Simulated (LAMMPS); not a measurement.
Surface tension of liquid HgS over temperature.

All values are model results, not measurements: classical MD, pair style sw, file CdTeZnSeHgS0.sw, run in LAMMPS.

| T (K) | surface tension | excess energy |
|---|---|---|
| 1100 | 0.13 ± 0.02 N/m | 0.31 J/m² |
| 1260 | 0.12 ± 0.02 N/m | 0.31 J/m² |
| 1480 | 0.09 ± 0.01 N/m | 0.30 J/m² |

Caution: at ambient pressure real HgS sublimes or decomposes before or as it melts, so this liquid is the model's.

The ± values are statistical; the model's systematic error is not in them.
